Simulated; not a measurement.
# Pb under a change: biaxial strain −1.50 %, plane normal [001], relaxed out of plane

The parent structure is Pb in the fcc (Cu type) structure (space group Fm-3m, No. 225; a = 5.040 Å; relaxed with 0.1 eV smearing). Axes: x, y, z lie along the cube axes.

One thing is altered: biaxial strain −1.50 %, plane normal [001], relaxed out of plane (Cartesian); in-plane vectors clamped, the third vector and the atoms free.

Calculations: PBE (PAW, no spin-orbit coupling). k-mesh 23×23×23 (Γ-centred); smearing 0.1 eV (Fermi–Dirac).

```tsv
quantity	base	changed	shift
volume per atom	32.01 Å³	31.77 Å³	-0.24 Å³
space group	Fm-3m (No. 225)	I4/mmm (No. 139)	–
shortest interatomic distance	356.4 pm	351.0 pm	-5.35 pm
energy relative to the base (free energy F)	0 meV/atom	+1.4 meV/atom	+1.4 meV/atom
pressure (mean of the normal stresses, compression positive)	0.0 GPa	0.3 GPa	+0.3 GPa
band gap	zero	zero	–
out-of-plane strain	–	+2.31 %	–
ratio −ε⊥/ε∥	–	1.54	–
mean in-plane stress (compression positive)	–	+0.5 GPa	–
```

Stability against distortions was not tested.
